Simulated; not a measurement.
```xyz
4
Lattice="2.6055 0.0000 0.0000 1.3027 2.2564 0.0000 0.0000 0.0000 8.8791" Properties=species:S:1:pos:R:3 pbc="T T T"
Rh     0.0000     0.0000     0.0000
Rh     0.0000     0.0000     4.4395
Rh     1.3027     0.7521     2.2198
Rh     2.6055     1.5043     6.6593
```

No spin polarisation.

Computed with PBEsol, PAW, 420 eV (without spin-orbit coupling). k-mesh 25×25×7 (Γ-centred); smearing 0.1 eV (Fermi–Dirac).

**Question.** Predict the pressure and band gap.

**Answer.** The pressure (mean of the normal stresses, compression positive) comes out as 12.7 GPa. The band gap is zero.

The cells carry an imposed strain or load. Whether these cells are dynamically stable was not tested. All final runs are without spin polarisation. The cell was made from Rh (space group P6_3/mmc, No. 194; a cell from a computed database, its experimental status unchecked) by this change: biaxial strain −2.67 %, plane normal [001], relaxed out of plane. This is not the structure that Rh has at room temperature and ambient pressure.
